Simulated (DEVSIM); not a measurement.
Device: Pt/Ta2O5/n-Si capacitor, at 300 K.

Layer 1 from the left is Ta2O5, thickness (nm) 16.0. Layer 2 from the left is Si, thickness (nm) 860, Nd (cm⁻³) 4.5e17.

Metal gate on the left, work function 5.6 eV. Fixed charge at the semiconductor interface -3.63e12 cm⁻² (in units of +e); no interface traps.

This is a model device: material constants are rounded textbook-type values typed into the input, and sizes, dopings and lifetimes were drawn at random. Values at 300 K.

Ta2O5: gap (eV) 4.4, affinity (eV) 3.3, permittivity 24. Si: gap (eV) 1.124, affinity (eV) 4.05, permittivity 11.7, Nc (cm⁻³) 2.86e19, Nv (cm⁻³) 3.1e19.

Simulated with DEVSIM: 1D Poisson equation in equilibrium, Boltzmann statistics, complete ionisation; no quantum confinement or tunnelling. Metal contacts follow the ideal Schottky-Mott rule: no Fermi-level pinning, no interface dipoles.

**Question.** What does the simulation give for the threshold voltage (band bending 2φF), the minimum of the low-frequency capacitance?

**Answer.** threshold voltage (band bending 2φF) 0.70 V; minimum of the low-frequency capacitance 0.192 μF/cm².
